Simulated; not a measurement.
Start from KBr in the rock salt structure (space group Fm-3m, No. 225; a = 6.706 Å). Axes: x, y, z lie along the cube axes.

(Cell as relaxed with PBE.)

Levels (PAW): PBE (420 eV, no spin-orbit coupling); PBEsol (420 eV, without spin-orbit coupling).

Each level relaxes its own structure.

| base | PBE | PBEsol |
|---|---|---|
| volume per atom | 37.69 Å³ | 35.12 Å³ |
| lattice parameter a | 670.6 pm | 655.0 pm |
| band gap | 4.31 eV | 4.34 eV |

One thing is altered: a free-standing slab of 2 layers (4 atoms, 2 a layer) is cut normal to the z axis, with 15 Å of vacuum and the in-plane cell held at bulk.

```csv
quantity,PBE,PBEsol
shift of the gap caused by the change,+0.05 eV,…
excess energy per area of both faces (slab less bulk energy over the cell's area: twice a surface energy),0.20 J/m²,…
"valence-band top at Γ (three highest levels, from the VBM)","0.00, 0.00, -0.12 eV",…
band gap,4.37 eV,…
gap character,direct at Γ,…
```

### Question
Given the PBE results, estimate those of PBEsol.

### Answer

- shift of the gap caused by the change, PBEsol: +0.13 eV
- excess energy per area of both faces (slab less bulk energy over the cell's area: twice a surface energy), PBEsol: 0.23 J/m²
- valence-band top at Γ (three highest levels, from the VBM), PBEsol: 0.00, 0.00, -0.14 eV
- band gap, PBEsol: 4.47 eV
- gap character, PBEsol: direct at Γ

PBE's shift of the gap caused by the change lies 0.08 eV below PBEsol's; PBE's excess energy per area of both faces lies 0.03 J/m² below PBEsol's; PBE's band gap lies 0.106 eV below PBEsol's; the two agree on the gap character. Neither level is exact; PBEsol is the comparison here, not a measurement.

The excess energy carries the mismatch between the slab's and the bulk's meshes. No phonon test of stability was made. k-point labels follow each cell's own Brillouin zone.
